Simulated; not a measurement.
Here is the system:

```
Sn
1.0
    0.00000     3.17035     3.37854
    3.17035     0.00000     3.37854
    3.17035     3.17035     0.00000
Sn
2
Direct
  0.00000   0.00000   0.00000
  0.25000   0.25000   0.25000
```

These are PBEsol, rigid bands (plane waves, PAW, scalar-relativistic) values and carry that method's errors. Condition of this run: biaxial stress xx = yy = 2 GPa (compression positive) (the target of the relaxation). How the cell was made: cell and atoms relaxed with PBEsol, then loaded as said.

Task: Is this a good metal at this level?

Result: No. No gap is resolved, and few carriers conduct, as in a semimetal or a zero-gap semiconductor. N(E_F) = 0.130 states/eV a cell at 300 K and the Drude plasma energy along the best axis is 1.42 eV, against 9 to 13 eV for Cu, Ag and Al at such levels.

This is grey tin (diamond structure, slightly strained), not the metallic white tin. Both figures are rough: they come from a 12 × 12 × 12 k-mesh, which is coarse for such small pockets, and every second point of it alone would show a gap.

Spin-orbit coupling is left out; it can open or close a small gap.
